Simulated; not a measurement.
A 191-atom cell of N vacancy (broken-bond start) in wurtzite GaN, charge +1, off equilibrium (a step of a relaxation). All values below come from PBE, PAW (plane waves to 420 eV). Γ-point k-points, no spin polarisation. The relaxation began from host sites, with small random moves. Other starts of this defect can end lower.

```
191
Lattice="12.874 0.000 0.000 0.000 11.149 0.000 0.000 0.000 15.729" Properties=species:S:1:pos:R:3 pbc="T T T"
Ga    -0.003     1.855     5.218
Ga    -0.007     4.193     2.788
Ga     1.561     0.932     2.568
Ga     1.640     4.662     5.287
N      0.009     3.763     4.637
N      1.590     0.933     4.554
N      1.633     4.697     1.958
Ga    -0.002     1.859    10.486
Ga    -0.001     3.713     7.869
Ga     1.604     0.929     7.862
Ga     1.608     4.646    10.486
N     -0.001     1.865     7.199
N     -0.001     3.716     9.840
N      1.608     0.929     9.836
N      1.611     4.647     7.236
Ga     0.006     1.820    15.737
Ga     0.003     3.710    13.112
Ga     1.610     0.927    13.099
Ga     1.612     4.663    15.707
N      0.002     1.856    12.463
N      0.013     3.694    15.100
N      1.616     0.913    15.083
N      1.607     4.641    12.464
Ga    -0.002     7.437     5.249
Ga     0.005     9.281     2.628
Ga     1.651     6.566     2.617
Ga     1.606    10.225     5.233
N     -0.005     7.424     1.971
N     -0.003     9.292     4.590
N      1.607     6.505     4.590
N      1.610    10.204     1.957
Ga    -0.002     7.437    10.488
Ga     0.001     9.292     7.862
Ga     1.611     6.506     7.873
Ga     1.609    10.224    10.482
N     -0.001     7.433     7.216
N      0.001     9.294     9.837
N      1.608     6.504     9.845
N      1.609    10.223     7.208
Ga     0.005     7.441    15.714
Ga     0.000     9.291    13.102
Ga     1.613     6.505    13.095
Ga     1.622    10.220    15.711
N      0.000     7.433    12.461
N      0.003     9.288    15.080
N      1.612     6.504    15.078
N      1.610    10.219    12.458
Ga     3.218     1.859     5.235
Ga     3.213     3.721     2.627
Ga     4.822     0.926     2.618
Ga     4.833     4.651     5.243
N      3.187     1.862     1.956
N      3.212     3.716     4.593
N      4.822     0.932     4.589
N      4.820     4.645     1.972
Ga     3.218     1.860    10.483
Ga     3.225     3.711     7.868
Ga     4.826     0.928     7.861
Ga     4.827     4.647    10.483
N      3.214     1.855     7.208
N      3.219     3.716     9.839
N      4.825     0.930     9.836
N      4.825     4.643     7.213
Ga     3.234     1.873    15.723
Ga     3.220     3.715    13.103
Ga     4.830     0.928    13.100
Ga     4.831     4.649    15.723
N      3.217     1.859    12.463
N      3.219     3.720    15.087
N      4.830     0.931    15.078
N      4.826     4.644    12.462
Ga     3.222     7.440     5.245
Ga     3.224     9.305     2.617
Ga     4.835     6.504     2.619
Ga     4.825    10.221     5.243
N      3.236     7.453     1.962
N      3.217     9.294     4.592
N      4.824     6.505     4.590
N      4.832    10.228     1.968
Ga     3.218     7.434    10.485
Ga     3.218     9.293     7.862
Ga     4.826     6.502     7.864
Ga     4.826    10.221    10.480
N      3.215     7.431     7.214
N      3.218     9.290     9.837
N      4.826     6.503     9.837
N      4.827    10.221     7.213
Ga     3.226     7.442    15.714
Ga     3.221     9.293    13.099
Ga     4.830     6.504    13.101
Ga     4.832    10.222    15.722
N      3.220     7.431    12.460
N      3.224     9.291    15.072
N      4.830     6.505    15.080
N      4.828    10.220    12.458
Ga     6.435     1.859     5.243
Ga     6.433     3.717     2.621
Ga     8.050     0.927     2.616
Ga     8.040     4.649     5.241
N      6.437     1.859     1.970
N      6.436     3.717     4.592
N      8.047     0.929     4.588
N      8.047     4.644     1.972
Ga     6.438     1.859    10.481
Ga     6.439     3.713     7.864
Ga     8.048     0.927     7.863
Ga     8.045     4.646    10.483
N      6.436     1.858     7.213
N      6.438     3.717     9.838
N      8.049     0.933     9.838
N      8.045     4.644     7.217
Ga     6.441     1.861    15.720
Ga     6.438     3.717    13.099
Ga     8.045     0.929    13.100
Ga     8.046     4.644    15.717
N      6.439     1.857    12.457
N      6.439     3.715    15.080
N      8.052     0.928    15.077
N      8.046     4.644    12.462
Ga     6.437     7.437     5.242
Ga     6.435     9.291     2.619
Ga     8.039     6.505     2.619
Ga     8.042    10.222     5.241
N      6.436     7.436     1.971
N      6.438     9.292     4.591
N      8.047     6.504     4.593
N      8.048    10.226     1.968
Ga     6.436     7.436    10.483
Ga     6.437     9.291     7.865
Ga     8.043     6.501     7.865
Ga     8.048    10.223    10.484
N      6.434     7.432     7.214
N      6.438     9.293     9.839
N      8.046     6.504     9.838
N      8.044    10.220     7.215
Ga     6.435     7.434    15.722
Ga     6.435     9.292    13.101
Ga     8.043     6.503    13.101
Ga     8.044    10.221    15.723
N      6.436     7.434    12.457
N      6.439     9.291    15.078
N      8.044     6.503    15.080
N      8.047    10.220    12.461
Ga     9.651     1.859     5.233
Ga     9.635     3.709     2.616
Ga    11.318     0.922     2.582
Ga    11.225     4.655     5.287
N      9.687     1.865     1.961
N      9.656     3.720     4.593
N     11.264     0.947     4.573
N     11.231     4.671     1.966
Ga     9.656     1.862    10.486
Ga     9.647     3.712     7.869
Ga    11.264     0.931     7.860
Ga    11.268     4.646    10.487
N      9.656     1.857     7.208
N      9.656     3.717     9.845
N     11.265     0.931     9.837
N     11.261     4.646     7.236
Ga     9.659     1.852    15.715
Ga     9.657     3.716    13.105
Ga    11.269     0.927    13.098
Ga    11.275     4.644    15.714
N      9.661     1.859    12.468
N      9.664     3.718    15.086
N     11.280     0.922    15.097
N     11.271     4.644    12.466
Ga     9.651     7.437     5.247
Ga     9.645     9.304     2.627
Ga    11.225     6.561     2.619
Ga    11.264    10.226     5.240
N      9.639     7.450     1.965
N      9.658     9.293     4.596
N     11.267     6.500     4.592
N     11.277    10.224     1.979
Ga     9.652     7.435    10.487
Ga     9.652     9.289     7.862
Ga    11.265     6.509     7.875
Ga    11.264    10.222    10.480
N      9.655     7.432     7.216
N      9.655     9.293     9.837
N     11.266     6.507     9.843
N     11.267    10.224     7.211
Ga     9.651     7.431    15.715
Ga     9.654     9.292    13.102
Ga    11.266     6.501    13.104
Ga    11.263    10.199    15.729
N      9.655     7.432    12.463
N      9.659     9.293    15.082
N     11.269     6.500    15.086
N     11.264    10.220    12.459
```

Question: Which atoms (counted from 1) feel the largest forces, and how much energy is released by the end of this relaxation?

Answer: 
```csv
atom,Fx,Fy,Fz,size (eV/Å)
Ga2,0.12,-1.26,-0.46,1.35
N21,-0.07,-0.10,0.30,0.33
N22,0.04,0.29,0.10,0.31
Ga146,-0.13,0.23,0.15,0.30
Ga43,-0.09,-0.28,0.05,0.30
N150,0.18,-0.08,-0.21,0.29
```
Relaxation lowers the energy by 0.38 eV.
